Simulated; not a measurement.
Density of states of FeAl (Pm-3m) near the Fermi level, PBEsol, rigid bands.

(E − E_F (eV), states/eV/cell): (-1.92, 1.78); (-1.82, 1.33); (-1.72, 1.38); (-1.62, 1.99); (-1.52, 2.34); (-1.42, 2.25); (-1.32, 1.86); (-1.22, 2.16); (-1.12, 2.93); (-1.02, 4.25); (-0.92, 4.03); (-0.82, 3.94); (-0.72, 3.16); (-0.62, 2.84); (-0.52, 3.09); (-0.42, 3.92); (-0.32, 4.27); (-0.22, 3.49); (-0.12, 2.68); (-0.02, 2.10); (0.08, 1.79); (0.18, 1.59); (0.28, 1.44); (0.38, 1.32); (0.48, 1.15); (0.58, 0.69); (0.68, 0.47); (0.78, 0.52); (0.88, 0.72); (0.98, 1.46); (1.08, 1.09); (1.18, 0.95); (1.28, 0.92); (1.38, 1.02); (1.48, 1.80); (1.58, 1.39); (1.68, 1.10); (1.78, 0.95); (1.88, 0.84)

**Question.** With 2 atoms a cell, what bare Sommerfeld coefficient γ = (π²/3) k_B² N(E_F) follows?

**Answer.** N(E_F) ≈ 2.0 states/eV a cell at 300 K, so γ ≈ 2.4 mJ/(mol of atoms·K²), before electron-phonon enhancement.

**Question.** How far does the Fermi level move in a rigid band for 0.1 electron a cell added or removed?

**Answer.** 52 meV and -47 meV.

A metal at this level (no band gap); rigid bands, thermally averaged at 300 K, both spins. The run is ferromagnetic, with 0.68 μB a cell, whereas ordered FeAl is found to be paramagnetic in experiment: semilocal functionals wrongly give it a moment, and the density of states and γ here belong to that magnetic state. Spin-orbit coupling is left out. Geometry: cell and atoms relaxed with PBEsol.
